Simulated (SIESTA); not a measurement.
# Short convergence ladders for a (110) slab of CuZn (cut from a parent of space group no. 221; 6 atoms in the cell)

```yaml
crystal:
  lattice:
    - [2.94115, 0.00000, 0.00000]
    - [0.00000, 4.15941, 0.00000]
    - [0.00000, 0.00000, 18.15940]
  atoms:
    - { symbol: Zn, position: [0.50000, 0.25000, 0.38548] }
    - { symbol: Cu, position: [0.00000, 0.75000, 0.38548] }
    - { symbol: Zn, position: [0.50000, 0.75000, 0.50000] }
    - { symbol: Cu, position: [0.00000, 0.25000, 0.50000] }
    - { symbol: Zn, position: [0.50000, 0.25000, 0.61452] }
    - { symbol: Cu, position: [0.00000, 0.75000, 0.61452] }
```

Base method: GGA PBE, numerical atomic orbitals DZP, PseudoDojo PBE standard norm-conserving potentials (rewritten from UPF to PSML) run with SIESTA.

Base settings: XC.functional = GGA; XC.authors = PBE; potentials = PseudoDojo PBE standard; PAO.BasisSize = DZP; PAO.EnergyShift = 0.005 Ry; MeshCutoff = 300 Ry; kgrid.MonkhorstPack = 5 4 1; OccupationFunction = MP; OccupationMPOrder = 0; ElectronicTemperature = 0.1 eV.

Core times come from one kind of shared machine, to one figure; runs under 30 s give none.

**The vacuum**

The k-mesh stays at the base's, with one point along the surface normal. At the smallest vacuums the differences therefore mix the interaction between slabs with coarse k-sampling across the gap, and the ladder's end is converged at best in this setting alone.

Only quantities that move along the ladder and can be compared are tabulated; forces are left out, as grid noise moves with the cell.

| vacuum between outermost atoms (Å) | free energy less the last step's (meV/atom) |
|---|---|
| 3.0 | -314.89 |
| 4.0 | -137.00 |
| 5.0 | -40.51 |
| 6.0 | -2.92 |
| 7.0 | 0.14 |
| 8.0 | 0.00 |
| 10.0 | 0.04 |
| 12.0 | 0.22 |
| 14.0 | 0.01 |
| 17.0 | 0.30 |
| 20.0 | 0.03 |
| 25.0 | 0.14 |
| 30.0 | 0.00 |

Smallest vacuum between outermost atoms (Å) that holds the free energy within 5 meV/atom of the last step, with all finer ones: 6.0; the step before is off by 41 meV/atom.

**The cutoff of the real-space grid**

The k-mesh stays at the base's, so the ladder's end is converged at best in this setting alone.

Only quantities that move along the ladder and can be compared are tabulated.

| MeshCutoff | free energy less the last step's (meV/atom) | largest difference of a force vector from the last step's (eV/Å) | core time / last (rough) |
|---|---|---|---|
| 150 Ry (164 Ry used) | -13.17 | 0.001 | – |
| 180 Ry (184 Ry used) | -8.87 | 0.029 | – |
| 210 Ry (215 Ry used) | -4.51 | 0.018 | – |
| 255 Ry (256 Ry used) | -3.36 | 0.009 | – |
| 300 Ry (309 Ry used) | -1.88 | 0.022 | 0.4 |
| 360 Ry (368 Ry used) | -1.08 | 0.001 | – |
| 450 Ry (466 Ry used) | -0.36 | 0.002 | 0.4 |
| 600 Ry (611 Ry used) | 0.00 | 0.000 | 1 |

Coarsest MeshCutoff that holds the forces within 0.01 eV/Å of the last step, with all finer ones: 360 Ry (368 Ry used); the step before is off by 0.022 eV/Å.

Coarsest MeshCutoff that holds the free energy within 5 meV/atom of the last step, with all finer ones: 210 Ry (215 Ry used); the step before is off by 8.9 meV/atom.

On the base run: the starting cell has typed, rounded lattice constants, without a prior relaxation at this level. The slab is cut from that crystal, and its faces are unrelaxed. Its lattice was rescaled by up to half a per cent. Spin polarisation is off. Values carry the incompleteness of an atom-centred basis. Without a gap this k-mesh is coarse (it stands for a supercell whose shortest in-plane vector is 15 Å).
